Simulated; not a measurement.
Defect migration in ZnF2 (P4_2/mnm): Zn vacancy, charge state -2. The step: a nearby Zn atom hops onto the vacant site; the atom moves 3.67 Å along (-0.49, 0.49, 0.49) of the unit cell; the moving atom starts with neighbours F at 1.94, F at 2.05, 2 F at 2.08, F at 2.11, F at 2.13 Å and ends with F at 1.92, 3 F at 2.08, 2 F at 2.12 Å. DFT values are from the program (plane-wave PAW, 420 eV unless said) in a cell of 72 host sites, spin-restricted, static, with no finite-size correction. The charge state is imposed; whether it is stable for some Fermi level was not computed. Forms of the defect that were not tried may lie lower. For the PBE band: the saddle point's order was not checked.

```csv
Level,Forward barrier (eV),Cost of the band or of the saddle's single point
"CHGNet universal potential (has no charge state), its own band",1.03,-
"PBE, the Γ point alone, band relaxed",0.99,about 10 core-minutes (a rough figure)
"PBE, a 2×2×2 k-point mesh shifted by half a step, same geometries",0.99,very roughly 4 core-minutes
"HSE06, Γ point alone, same geometries",___,very roughly 7 core-minutes
```

### Question
What belongs in the gaps?

### Answer

- HSE06, Γ point alone, same geometries, Forward barrier (eV): 1.01

The program is a quantum-chemistry and plane-wave code.
